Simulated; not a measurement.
Starting geometry of a relaxation of a model of amorphous Ti$_{20}$O$_{39}$F$_{2}$, as a machine-learned potential (CHGNet) left it. It is a model cell: composition and starting density were chosen by hand, and all elements were melted together.

```
Ti20F2O39
1.0
    9.08832     0.00000     0.00000
    0.00000     9.08832     0.00000
    0.00000     0.00000     9.08832
Ti O F
20 39 2
Direct
  0.05855   0.47602   0.43063
  0.52571   0.70517   0.23455
  0.80344   0.66949   0.80571
  0.21504   0.15060   0.38851
  0.87265   0.57063   0.10346
  0.49227   0.78513   0.62592
  0.40270   0.01551   0.11089
  0.73560   0.35939   0.58750
  0.80235   0.94522   0.10810
  0.38934   0.12554   0.73872
  0.73487   0.07097   0.72830
  0.06955   0.31162   0.78723
  0.65266   0.25655   0.99878
  0.88892   0.04336   0.41015
  0.01541   0.24167   0.13592
  0.11630   0.81008   0.29775
  0.38934   0.38763   0.54425
  0.18069   0.67350   0.69117
  0.48532   0.52768   0.82818
  0.20118   0.54728   0.06763
  0.57037   0.87766   0.13308
  0.74611   0.15829   0.52861
  0.17374   0.15373   0.73916
  0.86668   0.46357   0.48273
  0.23992   0.36995   0.40308
  0.70133   0.60367   0.20763
  0.29842   0.84012   0.66420
  0.59808   0.22019   0.78658
  0.52864   0.17756   0.12576
  0.37134   0.15608   0.52509
  0.74441   0.04963   0.93615
  0.24818   0.15212   0.19633
  0.90085   0.51732   0.91019
  0.39336   0.58324   0.62060
  0.57011   0.38840   0.47070
  0.03324   0.46851   0.21902
  0.11674   0.45833   0.64637
  0.37025   0.02612   0.91840
  0.10788   0.97854   0.42759
  0.29435   0.87065   0.22186
  0.07232   0.70073   0.11089
  0.55903   0.71757   0.82489
  0.36098   0.58146   0.17611
  0.37623   0.34310   0.74697
  0.81358   0.76087   0.99189
  0.99728   0.72555   0.73977
  0.88179   0.25347   0.74725
  0.12837   0.66820   0.44953
  0.00422   0.21780   0.35579
  0.68014   0.49724   0.73184
  0.51982   0.76308   0.42243
  0.26751   0.60325   0.87953
  0.82730   0.32354   0.09541
  0.55593   0.97857   0.67759
  0.13408   0.34505   0.98908
  0.75538   0.06851   0.26244
  0.98572   0.05632   0.08020
  0.90915   0.85510   0.29019
  0.55353   0.43586   0.98871
  0.89448   0.96906   0.62129
  0.73266   0.75028   0.61907
```

Calculation: PBE, scalar-relativistic without spin-orbit coupling (plane waves to 420 eV, PAW). Sampling: the zone centre alone; Fermi-Dirac width 0.02 eV; no spin polarisation. The cell may change its volume, not its shape.

Bonds are counted up to Ti-Ti 3.12 Å, Ti-O 2.58 Å, Ti-F 2.39 Å, O-O 1.58 Å, O-F 1.48 Å, F-F 1.37 Å. Two cations that share two anions don't count as bonded, nor two that share one unless they lie closer than Ti-Ti 3.04 Å.

Task: What does the relaxation do?

Result: The energy falls by 23 meV/atom in 19 steps, and the largest force component goes from 0.52 to 0.027 eV/Å. The run converged. The volume changes by +4.2 %, to 781.8 Å³ (the energy change holds a step of up to some meV/atom where a fresh plane-wave basis is taken at the new cell). Stress components of up to 1.8 GPa stay. Mean coordination at one set of cut-offs (metal atoms count anions alone where O, N, F or Cl are present): Ti 5.50 to 5.45, O 2.72 to 2.67, F 2.00 to 2.50.

Task: Which 12 atoms move most, and how (Å, apart from the cell's own change and a common shift)?

Result: 
```json
[
 {"atom": "F61", "dx": "-0.15", "dy": "0.58", "dz": "0.76"},
 {"atom": "O47", "dx": "0.34", "dy": "0.69", "dz": "-0.06"},
 {"atom": "Ti5", "dx": "-0.08", "dy": "0.58", "dz": "0.32"},
 {"atom": "O58", "dx": "0.11", "dy": "-0.51", "dz": "-0.39"},
 {"atom": "Ti10", "dx": "-0.49", "dy": "-0.24", "dz": "-0.06"},
 {"atom": "O41", "dx": "0.46", "dy": "0.19", "dz": "-0.16"},
 {"atom": "O42", "dx": "-0.49", "dy": "0.02", "dz": "0.16"},
 {"atom": "O28", "dx": "0.47", "dy": "0.18", "dz": "-0.12"},
 {"atom": "O33", "dx": "-0.07", "dy": "0.18", "dz": "0.44"},
 {"atom": "O56", "dx": "0.14", "dy": "-0.37", "dz": "0.26"},
 {"atom": "O37", "dx": "0.30", "dy": "-0.13", "dz": "-0.27"},
 {"atom": "O44", "dx": "-0.14", "dy": "-0.40", "dz": "0.03"}
]
```
